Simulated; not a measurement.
Consider a 16-atom cell of Ga(As,Sb) started in the zinc blende structure, site fractions As 0.625, Sb 0.375, short-range order -0.24 in the first shell of the mixed sites (0 is random, a negative value favours unlike neighbours), space group I-4m2 at the end, an ordered arrangement that its symmetry holds. Its start:

```yaml
crystal:
  lattice:
    - [0.00000, 5.92603, 5.92584]
    - [5.92603, 0.00000, 5.92584]
    - [5.92603, 5.92603, 0.00000]
  atoms:
    - { symbol: Ga, position: [0.00867, 0.01067, 0.99033] }
    - { symbol: Ga, position: [0.99424, 0.01311, 0.49632] }
    - { symbol: Ga, position: [0.99033, 0.49033, 0.00867] }
    - { symbol: Ga, position: [0.99033, 0.49033, 0.51067] }
    - { symbol: Ga, position: [0.49632, 0.99632, 0.99424] }
    - { symbol: Ga, position: [0.49632, 0.99632, 0.51311] }
    - { symbol: Ga, position: [0.51067, 0.50867, 0.99033] }
    - { symbol: Ga, position: [0.51311, 0.49424, 0.49632] }
    - { symbol: As, position: [0.12702, 0.12298, 0.12702] }
    - { symbol: As, position: [0.12702, 0.12298, 0.62298] }
    - { symbol: Sb, position: [0.12500, 0.62500, 0.12500] }
    - { symbol: Sb, position: [0.12687, 0.62687, 0.62313] }
    - { symbol: Sb, position: [0.62313, 0.12313, 0.12687] }
    - { symbol: As, position: [0.62500, 0.12500, 0.62500] }
    - { symbol: As, position: [0.62298, 0.62702, 0.12702] }
    - { symbol: As, position: [0.62298, 0.62702, 0.62298] }
```

The mixing enthalpy is taken against the end members in the zinc blende type, relaxed in the same cell and mesh.

Values marked by level come from PBE (plane waves to 420 eV, PAW); HSE06 (plane waves to 420 eV, PAW). Geometries and values that name no level are of the first. No spin–orbit coupling; with elements this heavy it can move edges by tenths of an eV. Its k-point mesh 4×4×4, Fermi–Dirac width 0.01 eV. HSE06 ran on meshes of its own (3×3×3); its edges and gaps are taken over the mesh and over extra points off it, mostly where PBE has its edges.

| end member | weight | volume per atom (Å³) | PBE gap (eV) |
|---|---|---|---|
| GaAs | 0.625 | 23.70 | 0.16 |
| GaSb | 0.375 | 30.08 | 0.00 |

Task: Predict the alloy's volume, bond lengths, mixing enthalpy and gap.

Result: The volume per atom comes out as 26.03 Å³, the As–Ga bonds comes out as 2.527 Å on average, from 2.507 to 2.543 (20) and the Ga–Sb bonds comes out as 2.636 Å on average, from 2.625 to 2.651 (12). The mixing enthalpy per site of the mixed sublattice is 61 meV and the departure of the mean lattice parameter from Vegard's line comes out as under 0.15 %, inside the noise of the relaxations. The PBE gap over the mesh and listed points off it is closed or nearly so and the HSE06 gap (3×3×3 mesh) comes out as 0.29 eV.
